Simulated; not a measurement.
V2O3: response to strain

Base system: V2O3 in the corundum structure (space group R-3c, No. 167; ferromagnetic).

```xyz
10
Lattice="2.3876 1.3785 4.7446 -2.3876 1.3785 4.7446 0.0000 -2.7570 4.7446" Properties=species:S:1:pos:R:3 pbc="T T T"
V      0.0000     0.0000     9.3985
V      0.0000     0.0000    11.9524
V      0.0000     0.0000     4.8354
V      0.0000     0.0000     2.2815
O      0.8324    -1.3785     5.9308
O     -0.8324     1.3785     8.3031
O      1.6100     0.0316     8.3031
O     -1.6100    -0.0316     5.9308
O      0.7776     1.4101     5.9308
O     -0.7776    -1.4101     8.3031
```

Cartesian axes are those of the cell as printed.

Strains are applied to the cell and any free atomic positions relax; under biaxial strain the out-of-plane vector relaxes too.

Level of theory: plane-wave PAW DFT at the PBEsol level (unnamed code 420 eV), no SOC, earlier PAW set.

Candidates:
(a) strain tensor (xx, yy, zz, yz, xz, xy) = (−1.30, +0.56, −1.33, +0.34, +0.34, −0.18) %
(b) uniaxial strain ε_xx = +1.17 %
(c) biaxial strain +1.19 %, plane normal [001], relaxed out of plane
(d) isotropic strain −0.76 %

Notes on the quantities. energy relative to the base: free energy F.

Q: Order them by energy relative to the base, highest first.

A: (a) strain tensor (xx, yy, zz, yz, xz, xy) = (−1.30, +0.56, −1.33, +0.34, +0.34, −0.18) % (+5.6 meV/atom), (d) isotropic strain −0.76 % (+4.0 meV/atom), (c) biaxial strain +1.19 %, plane normal [001], relaxed out of plane (+2.6 meV/atom), (b) uniaxial strain ε_xx = +1.17 % (+1.4 meV/atom)

The magnetic state is the one reached from the starting moments; the real material's order can differ, and small cells can't hold many antiferromagnetic ones. Without a gap, meshes like the base's 12×12×12 leave anisotropic stresses uncertain by several tenths of a GPa, and small strain energies with them. Whether these cells are dynamically stable was not tested. No Hubbard U is applied, and correlation can decide whether such a compound is a metal. The base started in P-1 and relaxed to R-3c at this level.
